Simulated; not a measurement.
Mg$_{2}$Si (Fm-3m): band-edge transport data

Data:

```yaml
crystal:
  lattice:
    - [0.00000, 3.16898, 3.16898]
    - [3.16898, 0.00000, 3.16898]
    - [3.16898, 3.16898, 0.00000]
  atoms:
    - { symbol: Mg, position: [0.25000, 0.25000, 0.25000] }
    - { symbol: Mg, position: [0.75000, 0.75000, 0.75000] }
    - { symbol: Si, position: [0.00000, 0.00000, 0.00000] }
```

Level of theory: r2SCAN with spin-orbit coupling, rigid bands (plane waves, PAW). Cell: cell and atoms relaxed with r2SCAN.

| Item | Value |
|---|---|
| band gap | 0.44 eV |
| electron conductivity mass (300 K, dilute) | 0.29 mₑ |
| hole conductivity mass (300 K, dilute) | 0.42 mₑ |
| effective density of states N_c (300 K) | 1.3e19 cm⁻³ |
| effective density of states N_v (300 K) | 4.8e19 cm⁻³ |
| density-of-states mass, electrons | 0.64 mₑ |
| density-of-states mass, holes | 1.55 mₑ |
| Seebeck coefficient, n-type 1e19 cm⁻³, 300 K | -239 μV/K |
| Seebeck coefficient, p-type 1e19 cm⁻³, 300 K | 368 μV/K |
| best p-type power factor at 300 K for τ = 10 fs (best axis; densities from 1e16 to 1e21 cm⁻³ tried, whether or not they can be reached) | 22 μW/(cm·K²) at 1e20 cm⁻³ |

Rigid bands; masses and Seebeck coefficients take one relaxation time τ for all states and one kind of carrier; polarons and phonon drag are left out.
